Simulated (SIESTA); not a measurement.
A relaxation of the atoms of a (111) slab of CsGeI3 (cut from a parent of space group no. 8; 5 atoms in the cell) with SIESTA.

Method of the run: LDA PW92, numerical atomic orbitals DZP, PseudoDojo LDA standard norm-conserving potentials (rewritten from UPF to PSML) run with SIESTA 5.4.2.

The change in words: thinner slab, with 5 atoms in the cell instead of 10 (two atomic planes instead of four); MD.TypeOfRun: default → CG; MD.Steps: default → 40; MD.MaxForceTol: default → 0.02 eV/Ang. Reference geometry:
```yaml
crystal:
  lattice:
    - [6.08413, 0.00000, 0.00000]
    - [6.50076, 8.80127, 0.00000]
    - [0.00000, 0.00000, 20.42759]
  atoms:
    - { symbol: Cs, position: [0.85815, 0.23951, 0.34267] }
    - { symbol: Cs, position: [0.35716, 0.74430, 0.55029] }
    - { symbol: Ge, position: [0.85355, 0.78249, 0.34458] }
    - { symbol: Ge, position: [0.35256, 0.28728, 0.55220] }
    - { symbol: I, position: [0.61027, 0.98865, 0.44540] }
    - { symbol: I, position: [0.34480, 0.74394, 0.34360] }
    - { symbol: I, position: [0.11098, 0.49083, 0.44971] }
    - { symbol: I, position: [0.10928, 0.49343, 0.65301] }
    - { symbol: I, position: [0.84381, 0.24873, 0.55122] }
    - { symbol: I, position: [0.60999, 0.99561, 0.65733] }
```

Reference input (self-consistent single point, DFT, LDA PW92, numerical atomic orbitals DZP, PseudoDojo LDA standard norm-conserving potentials (rewritten from UPF to PSML)): XC.functional = LDA; XC.authors = PW92; potentials = PseudoDojo LDA standard; PAO.BasisSize = DZP; PAO.EnergyShift = 0.005 Ry; MeshCutoff = 400 Ry; kgrid.MonkhorstPack = 2 2 1; OccupationFunction = FD; ElectronicTemperature = 580.23 K; MaxSCFIterations = 150; SCF.Mixer.Method = Broyden; SCF.Mixer.Weight = 0.25. This run's input differs from it in these lines:

```diff
@@ -4,3 +4,3 @@
 
-NumberOfAtoms                10
+NumberOfAtoms                5
 NumberOfSpecies              3
@@ -15,3 +15,3 @@
      1.068477991    1.446594336    0.000000000
-     0.000000000    0.000000000    3.357520960
+     0.000000000    0.000000000    2.660461397
 %endblock LatticeVectors
@@ -19,12 +19,7 @@
 %block AtomicCoordinatesAndAtomicSpecies
-    12.808811451    3.983593511   13.228092976  1
-    13.249903788   12.379187231   21.242601667  1
-    19.426186906   13.014412675   13.301785259  2
-     7.582625130    4.778020326   21.316293950  2
-    19.161644759   16.443163132   17.193656558  3
-    13.103362700   12.373199716   13.263800342  3
-     7.305579372    8.163411195   17.360149391  3
-     7.318082983    8.206770782   25.207972237  3
-    12.757140330    4.136807367   21.278309033  3
-    19.244011115   16.559004915   25.374465070  3
+    12.808811451    3.983593511   13.228093169  1
+    19.426186906   13.014412675   13.301780210  2
+    19.161644759   16.443163132   17.193673356  3
+    13.103362700   12.373199716   13.263789631  3
+     7.305579372    8.163411195   17.360134491  3
 %endblock AtomicCoordinatesAndAtomicSpecies
@@ -50,2 +45,5 @@
 Diag.ParallelOverK           true
+MD.TypeOfRun                 CG
+MD.Steps                     40
+MD.MaxForceTol               0.02 eV/Ang
 WriteForces                  true
```

Output, abridged:

```
        iscf     Eharris(eV)        E_KS(eV)     FreeEng(eV)     dDmax    Ef(eV) dHmax(eV)
   scf:    1    -4127.856795    -4125.969976    -4125.969976  0.900385 -4.356610  5.546570
   scf:    2    -4128.038596    -4127.466046    -4127.466046  0.125697 -4.495469  1.542807
   scf:    3    -4127.619769    -4127.553926    -4127.553926  0.020087 -4.369838  0.958749
   scf:    4    -4127.602243    -4127.581327    -4127.581327  0.019968 -4.255574  0.382521
   scf:    5    -4127.588133    -4127.585406    -4127.585406  0.012168 -4.189573  0.072388
   [... 5 lines left out ...]
   scf:   11    -4127.585930    -4127.585930    -4127.585930  0.000049 -4.163477  0.000667
   scf:   12    -4127.585930    -4127.585930    -4127.585930  0.000025 -4.163435  0.000341
   scf:   13    -4127.585930    -4127.585930    -4127.585930  0.000014 -4.163404  0.000168
   scf:   14    -4127.585930    -4127.585930    -4127.585930  0.000008 -4.163385  0.000091
SCF Convergence by DM+H criterion
max |DM_out - DM_in|         :     0.0000076073
max |H_out - H_in|      (eV) :     0.0000910875
SCF cycle converged after 14 iterations

Using DM_out to compute the final energy and forces

siesta: E_KS(eV) =            -4127.5859

siesta: E_KS - E_eggbox =     -4127.5859

siesta: Atomic forces (eV/Ang):
     1   -0.010977    0.079826    0.656284
   [... lines left out ...]
outcell: Cell volume (Ang**3)        :    866.7606
        iscf     Eharris(eV)        E_KS(eV)     FreeEng(eV)     dDmax    Ef(eV) dHmax(eV)
siesta: FreeEng =     -4128.697312
   [... lines left out ...]
siesta:      3   -0.034219   -0.027346   -0.038934
siesta:      4   -0.218143   -0.034882    0.048493
siesta:      5    0.050792    0.082686   -0.084946
siesta: ----------------------------------------
siesta:    Tot    0.000210    0.000167    0.000434

siesta: Stress tensor (static) (eV/Ang**3):
siesta:    -0.000267   -0.000228   -0.000076
siesta:    -0.000228    0.002750   -0.000165
siesta:    -0.000076   -0.000165    0.000257

siesta: Cell volume =        866.760631 Ang**3

siesta: Pressure (static):
siesta:                Solid            Molecule  Units
siesta:          -0.00000995         -0.00000880  Ry/Bohr**3
siesta:          -0.00091338         -0.00080784  eV/Ang**3
siesta:          -1.46339531         -1.29429585  kBar

siesta: Electric dipole (a.u.)  =   -0.000000   -0.000000   -0.179188
siesta: Electric dipole (Debye) =   -0.000000   -0.000000   -0.455451
```

The relaxation ended unconverged. 

The starting cell comes from a database of computed structures (which also holds hypothetical and non-ambient phases and stackings), without a prior relaxation at this level. The slab is cut from that crystal, and its faces start unrelaxed. Its lattice was rescaled by up to half a per cent. Values carry the incompleteness of an atom-centred basis.

Cost on one core of a shared machine: roughly 30 min.
